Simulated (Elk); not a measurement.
**Short convergence ladders for BP (R3m, 2 atoms in the cell)**

```xyz
2
Lattice="0.0000 2.2814 2.2814 2.2814 0.0000 2.2814 2.2814 2.2814 0.0000" Properties=species:S:1:pos:R:3 pbc="T T T"
B      0.0289     0.0289     0.0289
P      1.1407     1.1407     1.1407
```

Base method: Elk with PBE, all-electron FP-LAPW, Elk's shipped species files, default APW+lo basis.

Base settings: xctype = 20; rgkmax = 7; stype = 3; swidth = 0.00183747 Ha; ngridk = 3 3 3; rmtscf = 0.85.

**The density cutoff**

The second cell is the first with its lattice scaled by 0.98.

The mesh stays at the base's, so the ladder's end is converged at best in this setting alone.

Only quantities that move along the ladder and can be compared are tabulated; the gap is left out on so coarse a mesh.

```csv
gmaxvr,free energy less the last step's (meV/atom),energy of the compressed cell less the first (meV/atom)
8.2 1/bohr,-12.42,36.81
9.2 1/bohr,-5.50,37.40
10.1 1/bohr,-0.01,36.91
11.6 1/bohr,-0.20,36.78
13 1/bohr,-0.03,36.88
14.3 1/bohr,-0.07,36.94
16.5 1/bohr,0.00,36.99
```

Coarsest gmaxvr that holds the free energy within 2 meV/atom of the last step, with all finer ones: 10.1 1/bohr; the step before is off by 5.5 meV/atom.

The energy difference between the two cells stays within 1 meV/atom of the last step's from 8.2 1/bohr on, the total only from 10.1 1/bohr on: much of the error is common to both cells and cancels.

**The setting lmaxapw**

The mesh stays at the base's, so the ladder's end is converged at best in this setting alone.

Only quantities that move along the ladder and can be compared are tabulated; the gap is left out on so coarse a mesh.

```csv
lmaxapw,free energy less the last step's (meV/atom)
6,-1.87
7,-0.56
9,-0.02
10,0.00
12,0.00
14,0.00
```

Coarsest lmaxapw that holds the free energy within 1 meV/atom of the last step, with all finer ones: 7; the step before is off by 1.9 meV/atom.

On the base run: the starting cell has typed, rounded lattice constants, without a prior relaxation at this level. Its lattice was rescaled by up to half a per cent. One atom was moved a little off its site on purpose. Values depend on the basis (sphere radii, cutoffs, local orbitals), which need not be converged.

Left out of this page: 2 runs of the series outside the window shown, repeating another row's setting, or not comparable.
